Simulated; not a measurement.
## KF (Pm-3m, No. 221; start mp-8454; another space group than a measured phase of this formula): smallest direct gap on the k points sampled by level of theory

No measured value is used here.

```tsv
level (code)	value (eV)
LDA	6.52
PBEsol	6.69
r²SCAN	[?]
HSE06	8.97
PBE0	9.73
r²SCAN0	10.31
G0W0@PBEsol	[?]
```

**Question.** Fill in the missing entries.

**Answer.** 
- r²SCAN, value (eV): 7.78
- G0W0@PBEsol, value (eV): 10.82 ± 0.006

Computed values are for a static lattice.  A ± on a computed value is a rough bar: the spread of its extrapolation, a floor set from checks against published values, or a statistical error. G0W0@PBEsol: a quasiparticle level at a band edge is in doubt. Values are at the PBEsol cell. Cutoffs and k meshes differ between the levels. The program's density-functional and Hartree–Fock values are scalar-relativistic unless marked +SOC, with PAW data made under PBE.

A start named mp-… is a Materials Project structure, which can be a computed phase never made.
